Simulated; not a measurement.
# A computed series for MgSe: pressure series

Start from MgSe in the rock salt structure (space group Fm-3m, No. 225; a = 5.472 Å).

Cell and atoms are relaxed at each pressure.

Computed with DFT with r2SCAN, PAW potentials and a 500 eV plane-wave cutoff, no SOC.

Candidates:
(a) pressure −1 GPa
(b) pressure 2.1 GPa
(c) pressure 30 GPa
(d) pressure 15 GPa

For the base:

```
Property    Value
--------  -------
Band gap  2.48 eV
```

**Question.** Order them by band gap, lowest first.

**Answer.** (a) pressure −1 GPa (2.45 eV), (b) pressure 2.1 GPa (2.53 eV), (d) pressure 15 GPa (2.75 eV), (c) pressure 30 GPa (2.91 eV)

Load acts through the strain it causes; cell and atoms are relaxed under it. No phonon test of stability was made. Competing high-pressure phases were not computed.
